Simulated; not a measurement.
Consider the energy to part Cl (Cmce) into free Cl2 molecules, per molecule. Reaction: 2 Cl (Cmce) → Cl2 (gas).

Cl (Cmce), 4 atoms in the primitive cell, 8 in the conventional one. Conventional cell: a = 6.5913 Å, b = 4.0724 Å, c = 8.0924 Å, α = 90.00°, β = 90.00°, γ = 90.00°.

An isolated Cl2 molecule (singlet) in a box of 11 × 11 × 14 Å.

Method: PAW, neutral cells at 0 K with nuclei at rest, on structures from PBE+D3(BJ). The program runs with its default PAW set. Other levels take these structures. HSE06 runs on coarser k-point meshes, mended by the PBE difference between the two meshes. The lattices are those relaxed with PBE+D3(BJ), so at other levels the solids can be strained, which adds to the spread. A dispersion term (D3(BJ), or D4 for r2SCAN) was computed beside these levels, except RPBE, and is taken off wherever the name lacks it.

Levels: PBE, PBE+D3(BJ), RPBE, r2SCAN, r2SCAN+D4, HSE06.

### Question
At which levels does the right-hand side lie lower?

### Answer
uphill: PBE (0.07), PBE+D3(BJ) (0.36), r2SCAN (0.21), r2SCAN+D4 (0.35); downhill: RPBE (-0.18); too close to call: HSE06 (0.00) (values in eV; within 0.05 eV of zero counts as too close to call). The levels span 0.54 eV, from RPBE (-0.18) to PBE+D3(BJ) (0.36). They disagree on the sign at this fixed lattice. RPBE's downhill sign means that the molecules repel each other at the PBE+D3(BJ) spacing: free to expand, the crystal could not end above its separated molecules.
